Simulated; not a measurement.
Energy of a hypothetical SnO crystal (started from the MnP type, space group No. 62) less that of the lowest-energy SnO cell found at the same level, by level of theory

No measured value is used here. The lowest cell is litharge (space group No. 129) under PBEsol and PBE-D3(BJ); under PBE it is a cell relaxed from the GeS type, with space group No. 62, so the PBE row has a different reference.

```tsv
level (code)	value (meV/atom)
PBE	___
PBEsol	201
PBE-D3(BJ)	189
```

Some entries are withheld; supply them.


- PBE, value (meV/atom): 160

Each level is taken at its own relaxed cell. The program's density-functional and Hartree–Fock values are scalar-relativistic unless marked +SOC, with PAW data made under PBE.
